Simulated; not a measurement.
Mg$_{2}$Si (Fm-3m) under hydrostatic pressure: electron conductivity mass by r2SCAN with spin-orbit coupling, rigid bands (plane waves, PAW). The unloaded cell, whose axes the loads refer to:

Mg₂Si is taken in the cubic space group Fm-3m (No. 225), Pearson symbol cF12. Lattice parameters: a = b = c = 6.3380 Å, α = β = γ = 90.00°. Mg on 8c is coordinated by 4 Si at 2.744 Å (tetrahedral). Si on 4a is surrounded by 8 Mg at 2.744 Å (cubic). (Neighbours: up to the widest gap in distance over summed covalent radii, below 1.35, at either atom; cation-cation and far metal-metal contacts left out.)
(The calculation used a cell of 3 atoms; values per cell refer to that cell.)

```tsv
hydrostatic pressure (GPa)	volume per atom (Å³)	electron conductivity mass (mₑ)
-2	22.02	0.301
0	21.22	?
2	20.54	0.276
5	19.70	0.266
```

### Question
Fit a straight line to ln(electron conductivity mass) against the load over the rows given, and predict the row at 0 GPa.

### Answer
The means are x̄ = 1.667 GPa and ȳ = -1.2708; Σ(x − x̄)(y − ȳ) = -0.4409 and Σ(x − x̄)² = 24.67, so the slope is -1.79 % per GPa, and the rows given lie within 1.1 % of the line. At 0 GPa the line gives 0.289 mₑ; the calculation gives 0.286 mₑ, 1.1 % from it.

Masses are for dilute carriers at 300 K, harmonic means over directions unless an axis is named. Stresses and pressures are the targets of the relaxation. The structure type is held at every load. Geometry: cell and atoms relaxed with r2SCAN.
